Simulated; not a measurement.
**Response to strain in KMgF3**

Take KMgF₃ in the cubic perovskite structure (space group Pm-3m, No. 221; a = 4.054 Å) as the base. Axes: x, y, z lie along the cube axes.

Strains are applied to the cell and any free atomic positions relax; under biaxial strain the out-of-plane vector relaxes too.

Computed with Kohn–Sham DFT with the PBE functional, run with PAW and 420 eV plane waves, no spin-orbit coupling.

```tsv
case	out-of-plane strain	smallest direct gap
base	–	7.28 eV
biaxial strain −3.00 %, plane normal [001], relaxed out of plane	+2.13 %	7.56 eV
biaxial strain −2.40 %, plane normal [001], relaxed out of plane	+1.67 %	7.50 eV
biaxial strain −1.80 %, plane normal [001], relaxed out of plane	+1.23 %	7.45 eV
biaxial strain −1.20 %, plane normal [001], relaxed out of plane	(withheld)	(withheld)
biaxial strain −0.60 %, plane normal [001], relaxed out of plane	+0.40 %	(withheld)
```

**Question.** What belongs in the blanks?

**Answer.** 
- biaxial strain −1.20 %, plane normal [001], relaxed out of plane, out-of-plane strain: +0.80 %
- biaxial strain −1.20 %, plane normal [001], relaxed out of plane, smallest direct gap: 7.39 eV
- biaxial strain −0.60 %, plane normal [001], relaxed out of plane, smallest direct gap: 7.34 eV

No phonon test of stability was made.
